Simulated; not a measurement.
A structure of MoSe2 on MoSe2 (MoSe2 trigonal-prismatic (1H); facing Se atop Se, which symmetry holds and which is mostly a maximum against sliding) off equilibrium:

```yaml
crystal:
  lattice:
    - [3.28228, 0.00000, 0.00000]
    - [-1.64114, 2.84254, 0.00000]
    - [0.00000, 0.00000, 27.78000]
  atoms:
    - { symbol: Se, position: [0.66667, 0.33333, 0.32397] }
    - { symbol: Mo, position: [0.33333, 0.66667, 0.38409] }
    - { symbol: Se, position: [0.66667, 0.33333, 0.44420] }
    - { symbol: Se, position: [0.66667, 0.33333, 0.55580] }
    - { symbol: Mo, position: [0.33333, 0.66667, 0.61591] }
    - { symbol: Se, position: [0.66667, 0.33333, 0.67603] }
```

Computed with PBE (plane waves to 420 eV, PAW). No spin–orbit coupling; the runs are not spin-polarised. Its k-point mesh 12×12×1, Fermi–Dirac width 0.01 eV. A dipole correction is on.

### Question
What forces act on the atoms (eV/Å, in the order given)?

### Answer
```
atom     Fx     Fy      Fz
----  -----  -----  ------
Se1   0.000  0.000  -0.211
Mo2   0.000  0.000  -0.143
Se3   0.000  0.000  -0.506
Se4   0.000  0.000   0.506
Mo5   0.000  0.000   0.143
Se6   0.000  0.000   0.211
```
